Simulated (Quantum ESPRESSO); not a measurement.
A self-consistent single point of CaF₂ (Fm-3m, 3 atoms in the cell) with Quantum ESPRESSO.

Level of theory: PBE, SSSP 1.1.2 efficiency (PBE) pseudopotentials (plane waves; Quantum ESPRESSO 7.5).

The change in words: lattice scaled by 0.98. Reference geometry:
```xyz
3
Lattice="-2.7663 0.0000 2.7663 0.0000 2.7663 2.7663 -2.7663 2.7663 0.0000" Properties=species:S:1:pos:R:3 pbc="T T T"
Ca     0.0000     0.0000     0.0000
F     -4.1494     4.1494     4.1494
F     -1.3831     1.3831     1.3831
```

Reference input (self-consistent single point, DFT, PBE, plane waves, SSSP 1.1.2 efficiency (PBE) pseudopotentials): ecutwfc = 40 Ry; ecutrho = 320 Ry; occupations = fixed; potentials = {Ca: Ca_pbe_v1.uspp.F.UPF, F: f_pbe_v1.4.uspp.F.UPF}; K_POINTS = automatic 7 7 7 0 0 0; nbnd = 16; conv_thr = 1e-11 Ry; mixing_beta = 0.7. This run's input differs from it in these lines:

```diff
@@ -9,3 +9,3 @@
    ibrav = 2
-   A = 5.5325980000
+   A = 5.4219460000
    nat = 3
```

Output, abridged:

```
     Self-consistent Calculation

     iteration #  1     ecut=    40.00 Ry     beta= 0.70

     total energy              =    -172.55884403 Ry
     estimated scf accuracy    <       0.33927641 Ry

     iteration #  2     ecut=    40.00 Ry     beta= 0.70

     total energy              =    -172.63436942 Ry
     estimated scf accuracy    <       0.35319347 Ry

     iteration #  3     ecut=    40.00 Ry     beta= 0.70

     total energy              =    -172.70659774 Ry
     estimated scf accuracy    <       0.00195015 Ry

   [... 10 blocks of this kind left out ...]

     iteration # 14     ecut=    40.00 Ry     beta= 0.70

     total energy              =    -172.70754171 Ry
     estimated scf accuracy    <          2.1E-11 Ry

     iteration # 15     ecut=    40.00 Ry     beta= 0.70
     End of self-consistent calculation

     highest occupied, lowest unoccupied level (ev):     3.5555   11.0096

!    total energy              =    -172.70754171 Ry
     estimated scf accuracy    <          4.6E-14 Ry

     convergence has been achieved in  15 iterations

     Forces acting on atoms (cartesian axes, Ry/au):

     atom    1 type  1   force =     0.00000000    0.00000000   -0.00000000
   [... zero for the other atoms too ...]

     Total force =     0.000000     Total SCF correction =     0.000000

          total   stress  (Ry/bohr**3)                   (kbar)     P=       37.72
   0.00025642   0.00000000   0.00000000           37.72        0.00        0.00
   0.00000000   0.00025642  -0.00000000            0.00       37.72       -0.00
   0.00000000  -0.00000000   0.00025642            0.00       -0.00       37.72

   JOB DONE.
```

The run converged in 15 iterations. Against the reference run the free energy rises by 7.6 meV/atom, the pressure goes from -1.32 to 3.77 GPa and the gap on the mesh goes from 7.092 to 7.454 eV.

The starting cell comes from a database of computed structures (which also holds hypothetical and non-ambient phases and stackings), without a prior relaxation at this level. Its lattice was rescaled by a random factor within 2.5 % of one. For this run, on top of that: lattice scaled by 0.98. With a pressure of about 4 GPa the cell is away from its equilibrium volume at this level.
